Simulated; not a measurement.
System: 1T (CdI2-type) MgCl2. Method: r²SCAN0 (plane waves, PAW).

Numerical settings: plane-wave cutoff 520 eV, 9×9×4 k mesh (along the axes of the cell as run), Fermi–Dirac smearing 0.01 eV, scalar-relativistic PAW data made under PBE.

Cell (measured lattice):

```
CELL_PARAMETERS angstrom
      3.64100     0.00000     0.00000
     -1.82050     3.15320     0.00000
      0.00000     0.00000     5.92700
ATOMIC_POSITIONS crystal
  Cl 0.33333 0.66667 0.23000
  Cl 0.66667 0.33333 0.77000
  Mg 0.00000 0.00000 0.00000
```

Problem. Predict the band gap.

Solution. 
- band gap = 8.16 eV (direct)

Note: cell and atoms aren't relaxed at this level (largest force component 0.09 eV/Å, pressure -0.3 GPa).

Computed values are for the static lattice.
